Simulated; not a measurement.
Start from Li$_{2}$S in the anti-fluorite structure (space group Fm-3m, No. 225; a = 5.706 Å). Axes: x, y, z lie along the cube axes.

All numbers come from PBE (PAW; 420 eV plane waves; no SOC).

One thing is altered: a pure shear with ε_xy = ε_yx = 0.0086, atoms relaxed at fixed cell.

Q: Predict the stress tensor and what it implies for the stiffness.

A: Stress of the strained cell less that of the base (GPa, compression positive):
```
   0.01   -0.58    0.00
  -0.58    0.01    0.00
   0.00    0.00    0.01
```

Then −Δσ/γ with γ = 2ε = 0.0172 gives relaxed-ion elastic constants: C66 ≈ 34 GPa.

No phonon test of stability was made.
